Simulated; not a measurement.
Registries of Hf-slab on MoSSe (MoSSe trigonal-prismatic (1H); the planes next to the gap being Se below and Hf above; layers strained to one cell); energies are over the lowest registry tried, which need not be among these:

A. antiparallel, shifted by (2/3,1/3), started at 2.9 Å; facing atoms over hollows or bridges
B. antiparallel, shifted by (1/3,2/3), started at 2.9 Å; facing atoms over hollows or bridges
C. parallel, shifted by (1/3,2/3), started at 2.9 Å; facing Hf atop Se

Values marked by level come from PBE+D3(BJ) (plane waves to 420 eV, PAW); PBE (plane waves to 420 eV, PAW); r2SCAN (plane waves to 500 eV, PAW). Geometries and values that name no level are of the first. Spin–orbit coupling is left out; the runs are not spin-polarised. A dipole correction is on.

Problem. Order them by energy over the lowest registry, lowest first.

Solution. A (8.1 meV/Å²), B (35.1 meV/Å²), C (39.1 meV/Å²)
